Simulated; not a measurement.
What isotropic strain +3.00 % does to SiO2

Consider SiO₂ (space group P3_221, No. 154; a = 4.9490 Å, c = 5.4415 Å).

The change: every lattice vector is stretched by 3.00 %, atoms relaxed at fixed cell.

Level of theory: plane-wave PAW DFT at the PBEsol level (unnamed code 420 eV), without spin-orbit coupling. Settings: 8×8×6 k-points, 0.05 eV Fermi–Dirac smearing.

* **Space group**: P3_221 (No. 154) (base P3_221 (No. 154))
* **Shortest interatomic distance**: 162.1 pm (base 161.9 pm)
* **Energy relative to the base (free energy F)**: +8.7 meV/atom
* **Pressure (mean of the normal stresses, compression positive)**: -2.14 GPa (base 0.01 GPa)
* **Band gap**: 5.47 eV (base 5.72 eV)
* **Gap character**: indirect, Γ–A (75 % along) → Γ (base indirect, K → Γ)
* **Smallest direct gap**: 5.66 eV (base 6.03 eV)
* **Width of the top valence band**: 0.65 eV (base 0.57 eV)
* **Electron mass**: 0.52 mₑ (at Γ) (base 0.50 mₑ (at Γ))
* **Largest internal atomic displacement**: 0.364 Å

Final structure:

```xyz
9
Lattice="5.0975 0.0000 0.0000 -2.5487 4.4145 0.0000 0.0000 0.0000 5.6047" Properties=species:S:1:pos:R:3 pbc="T T T"
Si    -1.2665     2.1936     1.8682
Si     1.2823     2.2209     0.0000
Si     2.5329     0.0000     3.7365
O      0.0333     1.8454     0.9638
O      0.9339     3.5207     4.7002
O      3.4826     0.8939     2.7727
O      2.5820     2.5691     0.9045
O      1.5815     0.9516     4.6410
O     -0.9672     3.4630     2.8320
```

Masses are band curvatures over ±0.01 Å⁻¹ around the edge. Whether these cells are dynamically stable was not tested. Under isotropic strain +3.00 % atoms moved by over 0.3 Å : the corner-sharing SiO₄ tetrahedra turned, while the Si–O bonds kept nearly their length.
